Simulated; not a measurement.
The (100) surface of silicon (in the relaxation like top atoms buckled by 1.2 Å), unpaired: 0 pairs of surface atoms bonded, H on every dangling bond (bottom of the slab: built like the top, H on every dangling bond, free)

Computed with PBE (plane waves to 420 eV, PAW).

Set-up: 52 atoms, 14.9 Å thick at the start with caps and adatoms; mesh 4x4x1; 0.025 eV smearing; dipole correction on; 8 atoms held, the rest relaxed; no symmetry held; no spin, no spin-orbit, no U. It is one candidate, not shown to be the stable structure of the face.

```
Item                                                              Result
-----------------------------------------------  -----------------------
gap of the slab on its k-mesh                                    1.03 eV
highest filled level below the top vacuum level                  4.92 eV
energy released by relaxation                                    2.10 eV
cost                                             roughly 30 core-minutes
```
